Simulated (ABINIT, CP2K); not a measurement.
An ABINIT input for a self-consistent single point of Cl (P1, 4 atoms in the cell) (DFT, PBE, plane waves, norm-conserving pseudopotentials (PseudoDojo nc-sr-05 PBE standard)):

```
# Cl, PseudoDojo nc-sr-05 PBE standard
pp_dirpath "./"
pseudos "Cl.upf"
acell 3.7640165781 3.7640165781 8.0948000000 Angstrom
rprim
         0.5832067831   -0.8123237336   -0.0000000000
         0.5832067831    0.8123237336    0.0000000000
         0.0000000000    0.0000000000    1.0000000000
natom 4
ntypat 1
znucl 17
typat 1 1 1 1
xred
         0.8773140000    0.8801580000    0.8994340000
         0.6204770000    0.6178910000    0.3977180000
         0.3814560000    0.3781970000    0.6028440000
         0.1207540000    0.1237550000    0.1000040000
ecut 29
ixc 11
occopt 3
tsmear 0.02 eV
nband 19
kptopt 1
ngkpt 7 7 3
nshiftk 1
shiftk 0 0 0
nstep 100
tolvrs 1.0e-10
prtwf 0
prtden 0
prtvol 1
enunit 1
```

Q: Write the same calculation as an input for CP2K.

A: This is the input that was run; spellings and numerical settings could be chosen otherwise.

```
&GLOBAL
  PROJECT cl
  RUN_TYPE ENERGY_FORCE
  PRINT_LEVEL LOW
&END GLOBAL
&FORCE_EVAL
  METHOD Quickstep
  STRESS_TENSOR ANALYTICAL
  &DFT
    BASIS_SET_FILE_NAME BASIS_MOLOPT
    POTENTIAL_FILE_NAME GTH_POTENTIALS
    &QS
      METHOD GPW
      EPS_DEFAULT 1E-10
    &END QS
    &MGRID
      CUTOFF 400
      REL_CUTOFF 50
      NGRIDS 4
    &END MGRID
    &SCF
      SCF_GUESS ATOMIC
      EPS_SCF 1E-6
      MAX_SCF 100
      ADDED_MOS 6
      &DIAGONALIZATION
        ALGORITHM STANDARD
      &END DIAGONALIZATION
      &MIXING
        METHOD BROYDEN_MIXING
        ALPHA 0.2
        NBUFFER 8
        BETA 1.5
      &END MIXING
      &SMEAR ON
        METHOD FERMI_DIRAC
        ELECTRONIC_TEMPERATURE [K] 232.09
      &END SMEAR
    &END SCF
    &KPOINTS
      SCHEME MONKHORST-PACK 7 7 3
    &END KPOINTS
    &XC
      &XC_FUNCTIONAL PBE
      &END XC_FUNCTIONAL
    &END XC
    &PRINT
      &MO
        EIGENVALUES T
        OCCUPATION_NUMBERS T
        NDIGITS 8
        FILENAME mo
        &EACH
          QS_SCF 0
        &END EACH
        ADD_LAST NUMERIC
      &END MO
      &MULLIKEN OFF
      &END MULLIKEN
    &END PRINT
  &END DFT
  &SUBSYS
    &CELL
      ABC 3.76401700 3.76401662 8.09480000
      ALPHA_BETA_GAMMA 90.00000000 90.00000000 108.64719110
      PERIODIC XYZ
    &END CELL
    &COORD
      Cl       2.24294938     3.13901838     7.28073834
      Cl       1.59185045     2.20366253     3.21944767
      Cl       0.98064451     1.34881161     4.87990161
      Cl       0.30558022     0.44136305     0.80951238
    &END COORD
    &KIND Cl
      BASIS_SET DZVP-MOLOPT-SR-GTH
      POTENTIAL GTH-PBE-q7
    &END KIND
  &END SUBSYS
  &PRINT
    &FORCES ON
    &END FORCES
    &STRESS_TENSOR ON
    &END STRESS_TENSOR
  &END PRINT
&END FORCE_EVAL
```

Basis, cutoffs, solver keys and any potentials are the target program's own. This input uses DFT PBE, GPW, DZVP-MOLOPT-SR-GTH basis, GTH-PBE potentials (GTH_POTENTIALS).

The starting cell has typed, rounded lattice constants, without a prior relaxation at this level. Its atoms were displaced at random from the sites of space group no. 64. For this run, on top of that: lattice scaled by 0.98.
